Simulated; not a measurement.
# Response to strain in HfC

The reference is HfC in the rock salt structure (space group Fm-3m, No. 225; relaxed with 0.1 eV smearing).

```xyz
2
Lattice="0.0000 2.3257 2.3257 2.3257 0.0000 2.3257 2.3257 2.3257 0.0000" Properties=species:S:1:pos:R:3 pbc="T T T"
Hf     0.0000     0.0000     0.0000
C      2.3257     2.3257     2.3257
```

Cartesian axes are those of the cell as printed.

Strains are applied to the cell and any free atomic positions relax; under biaxial strain the out-of-plane vector relaxes too.

All numbers come from PBE (PAW, scalar-relativistic without spin-orbit coupling).

Notes on the quantities. energy relative to the base: free energy F.

```csv
"biaxial strain, plane normal [001], relaxed out of plane (%)",energy relative to the base (meV/atom)
0,0.0
0.5,1.1
1,4.2
1.5,9.4
2,?
2.5,25.1
3,35.6
```

**Question.** Fit ΔE = Aε² + Bε³ (ε in %) to the rows shown and predict the withheld row.

**Answer.** Least squares on the printed values gives A = 4.36 and B = -0.14 meV/atom (largest residual 0.0 meV/atom); this predicts 16.4 meV/atom, and the run gives 16.4 meV/atom, in agreement.

Stability against distortions was not tested. The final runs are not spin-polarised.
